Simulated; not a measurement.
Rocksalt MgS under in-plane tension (I4/mmm), PBEsol with spin-orbit coupling, rigid bands: Condition of this run: biaxial stress xx = yy = -1 GPa (compression positive) (the target of the relaxation). band gap 2.63 eV, N_c = 7.35e18 cm⁻³ and N_v = 5.90e19 cm⁻³ at 300 K, conductivity masses along x (a = (0.00, 2.61, 2.58) Å; b = (2.61, 0.00, 2.58) Å; c = (2.61, 2.61, 0.00) Å) of 0.321 mₑ (electrons) and 1.15 mₑ (holes). Take k_BT = 0.02585 eV.

Task: What thermal injection velocity √(2k_BT/πm) limits a ballistic channel along the direction named?

Result: 9.50e6 cm/s for electrons and 5.02e6 cm/s for holes, a ratio of √(m_h/m_e) = 1.89, for dilute carriers.

Task: Find the intrinsic carrier density and the intrinsic Fermi level.

Result: n_i = √(N_c N_v) exp(−E_g/2k_BT) = 2.08e19 × exp(−50.87) = 1.7e-3 cm⁻³. The level lies (k_BT/2) ln(N_v/N_c) = 27 meV from mid-gap (positive towards the conduction band). Each 0.1 eV added to the gap lowers n_i by a factor of 6.9.

Task: A film of it is 8 nm thick, with its normal along the direction named. Estimate the confinement energies in an infinite well.

Result: ħ²π²/(2m t²) = 0.376 eV·nm²/(m/mₑ × t²) gives 18.3 meV for electrons and 5.11 meV for holes, so the gap would widen to about 2.65 eV. Finite barriers and nonparabolic bands lower this, and with several valleys or bands the heaviest mass along the normal sets the lowest level, not this average.

Rigid, parabolic bands with the computed gap, which PBEsol puts too low, so that the real n_i is lower by orders of magnitude; masses take one relaxation time for all states.
